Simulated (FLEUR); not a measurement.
A self-consistent single point of SrClF (P4/nmm, 6 atoms in the cell) with FLEUR.

Method of the run: PBEsol, all-electron FLAPW (FLEUR), scalar-relativistic valence.

The change in words: lattice scaled by 0.98. Reference geometry:
```xyz
6
Lattice="4.1296 0.0000 0.0000 0.0000 4.1296 0.0000 0.0000 0.0000 6.9766" Properties=species:S:1:pos:R:3 pbc="T T T"
Sr     0.0000     2.0648     5.5778
Sr     2.0648     0.0000     1.3988
Cl     2.0648     0.0000     4.4992
Cl     0.0000     2.0648     2.4774
F      2.0648     2.0648     0.0000
F      0.0000     0.0000     0.0000
```

Reference input (self-consistent single point, DFT, PBEsol, all-electron FLAPW (FLEUR), scalar-relativistic valence): Kmax = 3.8 1/bohr; GmaxXC = 13.3 1/bohr; xcFunctional = PBEs; jspins = 1; l_soc = F; mode = hist; fermiSmearingEnergy = 0.00036749 Htr; mesh (inpgen div1-3) = 7 7 4; inpgen gamma flag = true; Gmax = 13.3 1/bohr; numbands = 0; maxIterBroyd = 99. This run's input differs from it in these lines:

```diff
@@ -3,5 +3,5 @@
 &input film=f /
-4.1296300000 0.0000000000 0.0000000000
-0.0000000000 4.1296300000 0.0000000000
-0.0000000000 0.0000000000 6.9766100000
+4.0470370000 0.0000000000 0.0000000000
+0.0000000000 4.0470370000 0.0000000000
+0.0000000000 0.0000000000 6.8370780000
 1.8897261246
@@ -48,5 +48,5 @@
          <bravaisMatrix>
-            <row-1>    7.8038696959318967     0.0000000000000000     0.0000000000000000</row-1>
-            <row-2>    0.0000000000000000     7.8038696959318967     0.0000000000000000</row-2>
-            <row-3>    0.0000000000000000     0.0000000000000000    13.1838821781456055</row-3>
+            <row-1>    7.6477915461228108     0.0000000000000000     0.0000000000000000</row-1>
+            <row-2>    0.0000000000000000     7.6477915461228108     0.0000000000000000</row-2>
+            <row-3>    0.0000000000000000     0.0000000000000000    12.9202049125279181</row-3>
          </bravaisMatrix>
```

The program printed (abridged):

```
 Iteration:     1   Distance:       8.70964340 me/bohr^3
 Iteration:     2   Distance:       7.53255280 me/bohr^3
 Iteration:     3   Distance:       3.66677286 me/bohr^3
 Iteration:     4   Distance:       3.90447495 me/bohr^3
 Iteration:     5   Distance:       0.99942492 me/bohr^3
   [... 9 lines left out ...]
 Iteration:    15   Distance:       0.00009814 me/bohr^3
 Iteration:    16   Distance:       0.00002387 me/bohr^3
 Iteration:    17   Distance:       0.00001597 me/bohr^3
 Iteration:    18   Distance:       0.00000319 me/bohr^3
 Reset of history
 Run finished successfully
 Stop message:
   Structural relaxation: new displacements generated

[file out, last iteration]
             iter=     19
[...]
          total density-effective poten   -1.2025904618E+04
          total charge density-energy d   -2.8199611518E+02
 Updated energy parameters for spin:           1
[...]
 fermi energy and band-weighting factors:

[...]
FERMIE:
          first approx. to ef    (T=0)  :   0.122555 htr   (energy of the highest occ. eigenvalue)
          number of occ. states  (T=0)  :        720
          first approx. to seigv (T=0)  : -11.226294 htr
          sum of weights of occ. states :  24.000000
          sum of semicore charge        :   0.000000 e
FERHIS:  Fermi-Energy by histogram:
          bandgap                     :   0.210932 htr
   [... lines left out ...]
          charge neutrality (T=0)     :   0.000000    (zero if the highest occ. eigenvalue is "entirely" occupied)
 Direct bandgap for spin            1 :   0.21093216163583989       Htr
 ---->    free energy=                     -7477.2312780005 htr
   [... lines left out ...]
 TOTAL FORCE FOR ATOM TYPE=  1  X= -1.912   Y=  1.912   Z= -2.591
                       FX_TOT= 0.000000 FY_TOT= 0.000000 FZ_TOT=-0.001213
 TOTAL FORCE FOR ATOM TYPE=  2  X=  1.912   Y= -1.912   Z= -4.588
                       FX_TOT= 0.000000 FY_TOT= 0.000000 FZ_TOT=-0.000224
 TOTAL FORCE FOR ATOM TYPE=  3  X=  1.912   Y=  1.912   Z=  0.000
                       FX_TOT= 0.000000 FY_TOT= 0.000000 FZ_TOT= 0.000000
```

The run converged in 18 iterations. FLEUR gives forces in its relaxation mode, with a further iteration, so its stop message speaks of a relaxation. Against the reference run the free energy goes down by 2.3 meV/atom, the largest force goes from 0.169 to 0.062 eV/Å and the gap on the mesh goes from 5.794 to 5.740 eV.

The starting cell comes from a database of computed structures (which also holds hypothetical and non-ambient phases and stackings), without a prior relaxation at this level. For this run, on top of that: lattice scaled by 0.98. Values depend on the basis (sphere radii, cutoffs, local orbitals), which need not be converged.

Cost on one core of a shared machine: roughly 2 min.
